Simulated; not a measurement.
Relaxation of a Mo vacancy in MoP (P-6m2), neutral cell, from a start with the atoms near the vacancy displaced at random. Computed with PBE, PAW (plane waves to 420 eV).

The input:

Input:
```yaml
crystal:
  lattice:
    - [9.72696069, 0.0, 0.0]
    - [-4.86348033, 8.42379504, 0.0]
    - [0.0, 0.0, 9.58278219]
  atoms:
    - { symbol: Mo, position: [0.000006, 0.0004301, 0.3334378] }
    - { symbol: Mo, position: [-0.0002464, -0.0001762, 0.6684558] }
    - { symbol: Mo, position: [0.0013098, 0.3353303, 0.0008794] }
    - { symbol: Mo, position: [0.0006417, 0.3324283, 0.3334196] }
    - { symbol: Mo, position: [0.0003185, 0.3321709, 0.6685678] }
    - { symbol: Mo, position: [0.001292, 0.6658107, 0.0009362] }
    - { symbol: Mo, position: [0.0010605, 0.6689401, 0.3330491] }
    - { symbol: Mo, position: [0.00051, 0.6684146, 0.6687663] }
    - { symbol: Mo, position: [0.3338022, -0.0011706, 0.0006746] }
    - { symbol: Mo, position: [0.3309912, -0.0003643, 0.3331233] }
    - { symbol: Mo, position: [0.331058, -0.0005088, 0.6686494] }
    - { symbol: Mo, position: [0.334063, 0.3351217, 0.0012404] }
    - { symbol: Mo, position: [0.331281, 0.331952, 0.3339617] }
    - { symbol: Mo, position: [0.3315243, 0.3317773, 0.6688908] }
    - { symbol: Mo, position: [0.3341976, 0.6670458, 0.0011807] }
    - { symbol: Mo, position: [0.3342669, 0.6673987, 0.3360238] }
    - { symbol: Mo, position: [0.3342074, 0.667081, 0.6666584] }
    - { symbol: Mo, position: [0.6649205, -0.0009319, 0.0008701] }
    - { symbol: Mo, position: [0.6679755, -0.0001946, 0.3331772] }
    - { symbol: Mo, position: [0.6683544, -0.0000676, 0.668334] }
    - { symbol: Mo, position: [0.6665534, 0.3331827, 0.0014396] }
    - { symbol: Mo, position: [0.6665281, 0.3333503, 0.3340199] }
    - { symbol: Mo, position: [0.6668923, 0.3335262, 0.6679226] }
    - { symbol: Mo, position: [0.6648831, 0.6659169, 0.0013807] }
    - { symbol: Mo, position: [0.668364, 0.6689222, 0.3335197] }
    - { symbol: Mo, position: [0.6685361, 0.6685156, 0.6687284] }
    - { symbol: P, position: [0.1137153, 0.2274236, 0.1642894] }
    - { symbol: P, position: [0.1107672, 0.2222739, 0.5010791] }
    - { symbol: P, position: [0.104846, 0.220422, 0.8411045] }
    - { symbol: P, position: [0.1123822, 0.5560106, 0.1690762] }
    - { symbol: P, position: [0.1104039, 0.5554912, 0.5011255] }
    - { symbol: P, position: [0.1123371, 0.5561486, 0.8331844] }
    - { symbol: P, position: [0.1076196, 0.888698, 0.1570259] }
    - { symbol: P, position: [0.1107418, 0.8889968, 0.5009738] }
    - { symbol: P, position: [0.1050072, 0.8858, 0.8421714] }
    - { symbol: P, position: [0.4430464, 0.2217308, 0.167739] }
    - { symbol: P, position: [0.4433309, 0.2216759, 0.5011486] }
    - { symbol: P, position: [0.4436654, 0.2218686, 0.8344097] }
    - { symbol: P, position: [0.4443594, 0.5556705, 0.1692081] }
    - { symbol: P, position: [0.445768, 0.5552168, 0.5014951] }
    - { symbol: P, position: [0.4449223, 0.5559226, 0.8330919] }
    - { symbol: P, position: [0.4441165, 0.8887932, 0.1687589] }
    - { symbol: P, position: [0.4449428, 0.8905047, 0.5010139] }
    - { symbol: P, position: [0.4442864, 0.888569, 0.8329401] }
    - { symbol: P, position: [0.7783843, 0.2222504, 0.167603] }
    - { symbol: P, position: [0.778413, 0.2223221, 0.5010164] }
    - { symbol: P, position: [0.7782631, 0.2222949, 0.8341846] }
    - { symbol: P, position: [0.7783561, 0.5563121, 0.1679171] }
    - { symbol: P, position: [0.7786299, 0.5566052, 0.5006199] }
    - { symbol: P, position: [0.7782358, 0.5560615, 0.8347027] }
    - { symbol: P, position: [0.7815411, 0.8920756, 0.1596316] }
    - { symbol: P, position: [0.7779015, 0.8892228, 0.5008228] }
    - { symbol: P, position: [0.7837445, 0.8907983, 0.8335581] }
  symmetry: { detect: false }
basis:
  ecutwfc: 420
  ecutrho_ratio: 4
  xc_grid: 2
kpoints:
  mp_grid: { grid: [2, 2, 2], shift: [0.0, 0.0, 0.5] }
hamiltonian:
  xc: pbe
  dispersion: none
  pseudopotentials: { kind: paw }
scf:
  occupations: { method: fermi_dirac, width: 0.1 }
  n_extra_bands: 39
  lower_state_search: "off"
relax:
  f_tol: 0.025
  max_steps: 70
  adjacent_minimum: "off"
  escape_saddle: false
output:
  forces: true
```

What the program printed (shortened: later set-up and iteration lines, positions, band rows cut):

```
Relaxation: its limit of steps is 70 (relax.max_steps)
WARN dft: RAYON_NUM_THREADS=8 ignored (pool sized by the plan → 8); use --threads N
Pseudopotentials: kind: paw
Pseudopotential: Mo, paw, valence charge 14
Pseudopotential: P, paw, valence charge 5
Functional definition: PBE
Crystal: 53 atoms, lattice volume = 785.193 Å³
Basis set: ecut = 420 eV, 15321 PW (Γ), exchange–correlation on 144×144×144 points (8 copies of the dense FFT grid, shifted against one another)
Bands: 289, of which v1, the nominal top of the filled ones, is band 250 counted from 1 (249 counted from 0)
Symmetry: 1 space group operations
k-points: 4 of 8 (time reversal used)
Initial density: superposition of atomic densities (neutral atoms: chi_scale 0, normalization atom), corrected by the library's trained network
Initial wavefunctions: pseudopotential atomic-orbital guess
Eigensolver: davidson
Functional: x = pbe(κ = 0.804, μ = 0.2195149727645171), c = pbe(β = 0.06672455060314922)
SCF iter   1: F=—  HF=-149294.126104 eV  |F-HF|=—  |Δ(HF+E_count)|=         —  Δρ=7.83e-3  dr2=1.03e0  ethr=1.77e-3  ⟨swp⟩=6.8  Hψ=4291  notcnv=0
all-band conjugate gradients solve this SCF's bands
preconditioner: auto → Kerker (q_TF=auto, 2.530 Å⁻¹)
SCF iter   2: F=—  HF=-149294.119612 eV  |F-HF|=—  |Δ(HF+E_count)|=   6.49e-3  Δρ=4.29e-3  dr2=3.11e-1  ethr=2.07e-4  ⟨swp⟩=1.0  Hψ=1336  notcnv=0
SCF iter   3: F=—  HF=-149294.119175 eV  |F-HF|=—  |Δ(HF+E_count)|=   4.37e-4  Δρ=5.85e-4  dr2=9.31e-3  ethr=6.23e-5  ⟨swp⟩=2.0  Hψ=1396  notcnv=0
SCF iter   4: F=—  HF=-149294.118255 eV  |F-HF|=—  |Δ(HF+E_count)|=   9.20e-4  Δρ=1.80e-4  dr2=1.01e-3  ethr=1.86e-6  ⟨swp⟩=2.0  Hψ=1744  notcnv=0
SCF iter   5: F=—  HF=-149294.118174 eV  |F-HF|=—  |Δ(HF+E_count)|=   8.13e-5  Δρ=7.51e-5  dr2=1.50e-4  ethr=2.02e-7  ⟨swp⟩=2.0  Hψ=1423  notcnv=0
SCF iter   6: F=-149294.118162 eV  HF=-149294.118164 eV  |F-HF|=2.15e-6  |Δ(HF+E_count)|=   9.42e-6  Δρ=2.09e-5  dr2=8.69e-6  ethr=3.13e-9  ⟨swp⟩=3.0  Hψ=4262  notcnv=0
SCF 1 converged in 6 iterations: F = -149294.118162 eV  dr2 = 8.69e-6
relax step   1: F+E_penalty+E_count = -149294.11816221 eV  Δ(F+E_penalty+E_count) = +0.000e0 eV  max|allowed force component| = 1.219e0 eV/Å  Δτ_max = 0.0000 Å  (6 SCF iters, dr2 threshold 1.56e-5 eV, accepted)
density extrapolation: transplant  |δρ|_rms = 4.818e-2 e/Å³  SAD shift = 2.811e-2 e/Å³
SCF 2 converged in 6 iterations: F = -149294.424063 eV  dr2 = 3.24e-6
relax step   2: F+E_penalty+E_count = -149294.42406277 eV  Δ(F+E_penalty+E_count) = -3.059e-1 eV  max|allowed force component| = 2.938e-1 eV/Å  Δτ_max = 0.1133 Å  (6 SCF iters, dr2 threshold 9.29e-5 eV, accepted)
density extrapolation: transplant  |δρ|_rms = 4.821e-2 e/Å³  SAD shift = 1.533e-2 e/Å³
SCF 3 converged in 6 iterations: F = -149294.460055 eV  dr2 = 2.80e-7
relax step   3: F+E_penalty+E_count = -149294.46005541 eV  Δ(F+E_penalty+E_count) = -3.599e-2 eV  max|allowed force component| = 5.199e-2 eV/Å  Δτ_max = 0.0409 Å  (6 SCF iters, dr2 threshold 5.39e-6 eV, accepted)
density extrapolation: transplant  |δρ|_rms = 4.824e-2 e/Å³  SAD shift = 3.472e-3 e/Å³
SCF 4 converged in 6 iterations: F = -149294.460671 eV  dr2 = 9.48e-9
relax step   4: F+E_penalty+E_count = -149294.46067062 eV  Δ(F+E_penalty+E_count) = -6.152e-4 eV  max|allowed force component| = 9.931e-3 eV/Å  Δτ_max = 0.0045 Å  (6 SCF iters, accepted)
SCF converged after 6 iterations
Free energy (F): -149294.460671 eV
Harris-Foulkes:  -149294.460671 eV  (|F-HF|=1.51e-9)
Internal energy: -149293.514250 eV  (E = F + TS)
E sigma→0 (E₀):  -149293.987460 eV
Entropy (-TS):   -0.946421 eV (-17.857 meV/atom)
Fermi energy:    16.422292 eV
--- Per-component energies (eV) ---
  E_band       = -1945.829614
  E_kinetic    = 13486.626539
  E_local      = -28467.841850  (includes V_loc(G=0)·N_el)
  E_nonlocal   = 4614.550857
  E_hartree    = 10018.055816
  E_xc         = -6483.607764
  E_vxc        = -7667.046790  (∫ρ·V_xc dr)
  E_paw        = -98608.290047  (= ΣΔE_a)
  E_vpaw       = -3948.227680  (= ΣTr[D̂ρ^β])
  E_aug_tail   = 0.001377  (compensation charges beyond the density's cutoff)
  E_ewald      = -43853.009176
  E_smearing   = -0.946421  (= −TS)
  E_closure    = 0.000000  (closes the sum)
  Σ components = -149294.460671   (vs F -149294.460671, Δ=0.00e0)
  [band-id]    e_kinetic+e_local+e_nonlocal+2·e_hartree+e_vxc+e_vpaw+e_augmentation_tail = -1945.825916   (vs E_band -1945.829614, Δ=3.70e-3)
--- Forces (eV/Å), atoms counted from 1 ---
  atom   1  Mo     0.00026160     0.00174068    -0.00993142
  atom   2  Mo     0.00028586     0.00035443     0.00851123
  atom   3  Mo    -0.00412301    -0.00401476     0.00146259
  atom   4  Mo    -0.00044241    -0.00006220    -0.00175255
  atom   5  Mo    -0.00020468    -0.00095623     0.00260511
  atom   6  Mo    -0.00500942    -0.00202175     0.00030068
  atom   7  Mo    -0.00053885     0.00104684    -0.00219892
  atom   8  Mo    -0.00103368     0.00133288     0.00209159
  atom   9  Mo    -0.00512879     0.00691205     0.00044258
  atom  10  Mo    -0.00006704     0.00061904    -0.00215794
  atom  11  Mo     0.00014379     0.00090005     0.00181069
  atom  12  Mo     0.00329161    -0.00664574    -0.00035529
  atom  13  Mo     0.00062528    -0.00043686    -0.00193838
  atom  14  Mo     0.00124249     0.00014893     0.00143398
  atom  15  Mo     0.00002456    -0.00058365     0.00003806
  atom  16  Mo    -0.00039737    -0.00012596    -0.00117417
  atom  17  Mo    -0.00045712    -0.00031495     0.00068105
  atom  18  Mo     0.00532061     0.00650451    -0.00032607
  atom  19  Mo     0.00069501     0.00029693    -0.00214354
  atom  20  Mo     0.00027754     0.00013155     0.00133012
  atom  21  Mo     0.00070312     0.00031807     0.00012329
  atom  22  Mo    -0.00014783     0.00042707    -0.00303196
  atom  23  Mo    -0.00046539     0.00033754     0.00292709
  atom  24  Mo     0.00639448     0.00179418     0.00053730
  atom  25  Mo    -0.00028050     0.00039656    -0.00158431
  atom  26  Mo     0.00045494     0.00058752     0.00140923
  atom  27  P      0.00019987    -0.00116285     0.00130510
  atom  28  P     -0.00040275     0.00058081    -0.00022556
  atom  29  P      0.00044967    -0.00083428    -0.00143721
  atom  30  P      0.00098608     0.00045207    -0.00027278
  atom  31  P      0.00110723    -0.00003707     0.00002293
  atom  32  P      0.00112576     0.00082623    -0.00000593
  atom  33  P      0.00060672    -0.00086428     0.00126493
  atom  34  P      0.00108713    -0.00036635    -0.00000123
  atom  35  P     -0.00090009    -0.00088848    -0.00126036
  atom  36  P     -0.00254432    -0.00142774     0.00159229
  atom  37  P     -0.00100399    -0.00052663    -0.00021119
  atom  38  P     -0.00267773    -0.00174759    -0.00164405
  atom  39  P     -0.00100247     0.00093830    -0.00046623
  atom  40  P     -0.00077118     0.00043283    -0.00007825
  atom  41  P     -0.00144590     0.00086215     0.00070934
  atom  42  P      0.00015074    -0.00166464     0.00073757
  atom  43  P      0.00026347    -0.00108431     0.00038790
  atom  44  P     -0.00003598    -0.00221913    -0.00007913
  atom  45  P      0.00209537    -0.00166548     0.00144524
  atom  46  P      0.00044371    -0.00048885    -0.00025404
  atom  47  P      0.00269386    -0.00145074    -0.00084955
  atom  48  P      0.00037814     0.00256771     0.00092573
  atom  49  P     -0.00033497     0.00046070    -0.00005579
  atom  50  P     -0.00001184     0.00269871    -0.00066236
  atom  51  P     -0.00063470    -0.00107618     0.00024795
  atom  52  P     -0.00125488    -0.00048383    -0.00031545
  atom  53  P      0.00000937    -0.00051668     0.00007069
  max |Σ_I F_I| component: 1.13e-6 eV/Å
--- Band table ---
  band table: none
--- Relaxed structure (4 steps of the walk, 4 accepted, 0 SCFs on fresh bases) ---
  F+E_penalty+E_count = -149294.46067062 eV   max|allowed force component| = 9.931e-3 eV/Å
```
